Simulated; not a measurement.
**A computed series for InSe: stacking variants**

Take InSe (space group R3m, No. 160; a = 4.020 Å, c = 25.247 Å (hexagonal axes); layered, stacked along the Cartesian z axis) as the base.

Each stacking is fully relaxed; a/√3 is a third of the long diagonal of a hexagonal layer's cell, and shifts in brackets are in units of the in-plane vectors.

Method: r2SCAN+rVV10 (PAW; 500 eV plane waves; scalar-relativistic without spin-orbit coupling), earlier PAW set.

Notes on the quantities. energy relative to the base: σ→0; gap character: in this cell's own zone, which can be folded.

| case | energy relative to the base | gap character | band gap | density |
|---|---|---|---|---|
| base | 0 meV/atom | – | 0.80 eV | 5.47 g/cm³ |
| one layer a cell, next layer not shifted, start P-6m2 | +23 meV/atom | direct at A | 1.26 eV | 5.03 g/cm³ |
| two layers a cell, second turned by 180° and shifted by a/√3 the other way, start P6_3/mmc | +23 meV/atom | direct at Γ | 1.26 eV | 5.04 g/cm³ |
| two layers a cell, second shifted by a/√3 one way, start P-6m2 | 0 meV/atom | direct at Γ | 0.80 eV | 5.47 g/cm³ |
| two layers a cell, second turned by 180° and not shifted, start P6_3/mmc | 0 meV/atom | direct at Γ | 0.74 eV | 5.48 g/cm³ |
| two layers a cell, second turned by 180° and shifted by a/√3 one way, start P6_3/mmc | 0 meV/atom | direct at Γ | 0.85 eV | 5.44 g/cm³ |

Stability against distortions was not tested. k-point labels follow each cell's own Brillouin zone.
